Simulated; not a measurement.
# Effect of biaxial strain −0.98 %, plane normal [111], relaxed out of plane on CdTe

Start from CdTe in the zinc blende structure (space group F-43m, No. 216; a = 6.619 Å). Axes: x, y, z lie along the cube axes.

It is then changed as follows: compressive biaxial strain of 0.98 % in the plane normal to [111], as in epitaxy on a mismatched substrate; the out-of-plane cell vector and the atoms relax.

Calculations: Kohn–Sham DFT with the PBE functional, run with PAW and 420 eV plane waves, spin-orbit coupling left out, earlier PAW set. Settings: 9×9×9 k-points, 0.05 eV Fermi–Dirac smearing.

```csv
quantity,base,changed,shift
volume per atom,36.24 Å³,35.80 Å³,-0.44 Å³
space group,F-43m (No. 216),R3m (No. 160),–
shortest interatomic distance,2.866 Å,2.852 Å,-0.014 Å
energy relative to the base (free energy F),0 meV/atom,+1.5 meV/atom,+1.5 meV/atom
"pressure (mean of the normal stresses, compression positive)",0.00 GPa,0.44 GPa,+0.44 GPa
band gap,0.58 eV,0.59 eV,+0.01 eV
gap character,direct at Γ,direct at Γ,–
electron mass,0.053 mₑ (at Γ),0.055 mₑ (at Γ),–
"valence-band top at Γ (three highest levels, from the VBM)","0.00, 0.00, 0.00 eV","0.00, 0.00, -0.09 eV",–
"valley order (the lowest conduction-band minima on the path, energy above the VBM, named in the base's zone)",Γ 0.58 eV; L along ⟨111⟩ 1.76 eV,Γ 0.59 eV; L along [1-11] 1.71 eV; L along [111] 1.86 eV,–
out-of-plane strain,–,+0.75 %,–
ratio −ε⊥/ε∥,–,0.77,–
mean in-plane stress (compression positive),–,+0.7 GPa,–
```

Cost of the whole job for the changed cell (relaxation, final SCF and bands): around 2.1 core-minutes (rough).

With Te present, leaving out spin-orbit coupling can change the band edges. Masses are band curvatures over ±0.01 Å⁻¹ around the edge. Stability against distortions was not tested. k-point labels follow each cell's own Brillouin zone.
